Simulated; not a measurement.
Base system: TiSi2 (space group Cmcm, No. 63; a = 3.5459 Å, b = 13.5650 Å, c = 3.5797 Å). Axes: x, y, z lie along a, b, c of the conventional cell.

The values are results of an electronic-structure code, PBE, PAW, cutoff 420 eV, no SOC, earlier PAW set, not measurements.

Strains are applied to the cell and any free atomic positions relax; under biaxial strain the out-of-plane vector relaxes too.

One change was made to it. Results:

```tsv
quantity	base	after
pressure (mean of the normal stresses, compression positive)	0.0 GPa	23.0 GPa
band gap	zero	zero
```

**Question.** What was done to the base?
(A) isotropic strain −4.27 %
(B) biaxial strain −1.55 %, plane normal [001], relaxed out of plane
(C) isotropic strain −1.48 %
(D) strain tensor (xx, yy, zz, yz, xz, xy) = (−0.95, +0.13, −0.62, −0.16, −0.32, −0.31) %
(E) strain tensor (xx, yy, zz, yz, xz, xy) = (+1.88, +0.63, −0.03, −0.43, +0.74, −0.03) %

**Answer.** A, isotropic strain −4.27 %. For comparison, the pressure in the other runs: strain tensor (xx, yy, zz, yz, xz, xy) = (−0.95, +0.13, −0.62, −0.16, −0.32, −0.31) % gives 2.3 GPa; isotropic strain −1.48 % gives 6.6 GPa; biaxial strain −1.55 %, plane normal [001], relaxed out of plane gives 2.7 GPa; strain tensor (xx, yy, zz, yz, xz, xy) = (+1.88, +0.63, −0.03, −0.43, +0.74, −0.03) % gives -3.0 GPa.

Without a gap, meshes like the base's 14×14×13 leave anisotropic stresses uncertain by several tenths of a GPa, and small strain energies with them. No phonon test of stability was made. All final runs are without spin polarisation.
